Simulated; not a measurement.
A (111) superlattice of 4 double layers of GaSb and 5 of InAs (both in the zinc blende type), in-plane lattice that of GaSb; the cell holds Ga4Sb4In5As5. The layers are 14.3 Å (GaSb) and 17.8 Å (InAs) thick, and the averaged potential energy of an electron has a slope of -0.9 MV/cm × e in GaSb.

Calculation: PBE (plane waves to 420 eV, PAW). Spin–orbit coupling is left out. PBE leaves both bulk compounds with almost no gap, unlike the real semiconductors, so the slopes needn't be those of real layers. The superlattice itself has a gap of 0.17 eV on the k-point mesh. Its k-point mesh 9×9×1, Fermi–Dirac width 0.01 eV.

Q: What slope would periodicity ask of InAs if the potential steps at the two interfaces cancelled, and what drop builds up across GaSb?

A: The potential must return over a period, so the slope in InAs is −(-0.9) × 14.3 / 17.8 = +0.7 MV/cm × e if the steps at the two interfaces cancel. The supercell shows +1.2, so this simple picture doesn't hold fully. The steps can differ, since one interface has In–Sb bonds and the other Ga–As bonds, and in layers this thin the potential needn't be a straight line up to the interfaces. At a constant slope, the drop across GaSb is 0.13 eV.
